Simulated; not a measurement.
Take K in the bcc (W type) structure (space group Im-3m, No. 229; a = 5.288 Å; relaxed with 0.1 eV smearing) as the base.

Level of theory: PBE (PAW; 420 eV plane waves; no spin-orbit coupling).

Strains are applied to the cell and any free atomic positions relax.

One change was made to it. Results:

The energy goes up by 0.7 meV/atom; the pressure goes from 0.0 GPa in the base to -0.1 GPa.

### Question
Name the change that was made.
A. isotropic strain +1.00 %
B. isotropic strain +3.00 %
C. isotropic strain −3.00 %
D. isotropic strain +2.00 %
E. isotropic strain −2.50 %

### Answer
A, isotropic strain +1.00 %. For comparison, the energy relative to the base in the other runs: isotropic strain +2.00 % gives +2.8 meV/atom; isotropic strain −2.50 % gives +4.9 meV/atom; isotropic strain −3.00 % gives +7.2 meV/atom; isotropic strain +3.00 % gives +6.1 meV/atom.

No phonon test of stability was made.
